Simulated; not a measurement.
The reference is MgTe in the zinc blende structure (space group F-43m, No. 216; a = 6.438 Å). Axes: x, y, z lie along the cube axes.

Structures relaxed with Kohn–Sham DFT with the PBEsol functional, run with PAW and 420 eV plane waves, spin-orbit coupling left out, earlier PAW set.

Base:

Simulated powder pattern, Cu Kα, λ = 1.54184 Å (kinematic, ideal powder, no thermal factors, no anomalous dispersion; the 10 strongest lines at most, above 2 %, up to 2θ = 90°):

| 2θ (°) | I/Imax (%) | hkl |
|---|---|---|
| 23.94 | 100 | (111) |
| 27.71 | 31 | (200) |
| 39.59 | 55 | (220) |
| 46.80 | 49 | (311) |
| 49.01 | 8.5 | (222) |
| 57.23 | 9.2 | (400) |
| 62.92 | 20 | (331) |
| 64.75 | 11 | (420) |
| 71.83 | 18 | (422) |
| 76.95 | 15 | (333) |

Now apply this change: compressive biaxial strain of 2.24 % in the plane normal to [001], as in epitaxy on a mismatched substrate; the out-of-plane cell vector and the atoms relax.

After the change:

Simulated powder pattern, Cu Kα, λ = 1.54184 Å (kinematic, ideal powder, no thermal factors, no anomalous dispersion; the 10 strongest lines at most, above 2 %, up to 2θ = 90°):

| 2θ (°) | d (Å) | I/Imax (%) | hkl |
|---|---|---|---|
| 24.08 | 3.696 | 100 | (111) |
| 26.89 | 3.316 | 11 | (020) |
| 28.36 | 3.147 | 20 | (200) |
| 39.48 | 2.283 | 38 | (220) |
| 40.54 | 2.225 | 17 | (202) |
| 45.83 | 1.980 | 17 | (131) |
| 47.71 | 1.906 | 31 | (311) |
| 49.32 | 1.848 | 8.4 | (222) |
| 62.82 | 1.479 | 13 | (331) |
| 73.03 | 1.296 | 12 | (422) |

The indices refer to the base's conventional cell; one index is shown for lines that coincide. The space group is now I-4m2 (No. 119).

Stability against distortions was not tested.
